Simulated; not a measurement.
Seebeck coefficient (μV/K, mean over directions) of p-type InP (F-43m) against carrier density, PBEsol with spin-orbit coupling, rigid bands. Computed gap 0.54 eV; densities at which minority carriers matter at this gap, or further valleys turn the trend, are left out. Conductivity mass 0.56 mₑ (harmonic mean over directions), N_v = 2.3e19 cm⁻³ at 300 K.

```tsv
hole density	300 K	500 K
1e18 cm⁻³	510	…
3e18 cm⁻³	417	503
1e19 cm⁻³	317	400
3e19 cm⁻³	233	309
1e20 cm⁻³	154	…
3e20 cm⁻³	94	140
1e21 cm⁻³	45	74
```

### Question
Some entries are withheld; supply them.

### Answer

- 1e18 cm⁻³, 500 K: 597
- 1e20 cm⁻³, 500 K: 216

Rigid bands with a gap fixed in temperature, one relaxation time for all states, no polarons or phonon drag, and whether or not such doping can be reached.
